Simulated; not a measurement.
Surface energy of the (21-32) surface of hcp Os in its 1x1 cell, outermost plane spacing 0.28 Å in the ideal cut, worked from total energies, which count from the potentials' own zero.

Method: LDA, at the PBE geometry (plane waves to 420 eV, PAW).

Slab: 26 atoms, 10.3 Å thick at the start (thin: gaps and levels are the slab's own); k 8x6x1, smearing 0.1 eV, dipole-corrected; single point; on the structure that PBE left under its start's symmetry; no spin, no spin-orbit, no U.

```csv
quantity,value
"slab, Os26",-289060.6890 eV
"bulk cell, Os2, on the slab's in-plane mesh",-22236.9191 eV
area of one face,34.290 Å²
```

Problem. What surface energy follows, as the mean over the slab's two faces?

Solution. the slab holds N = 13 bulk cells, so E(slab) − N·E(bulk) = 19.259 eV. Divided by 2A = 68.58 Å² this is 280.8 meV/Å², and with 1 eV/Å² = 16.02 J/m², γ = 4.50 J/m².
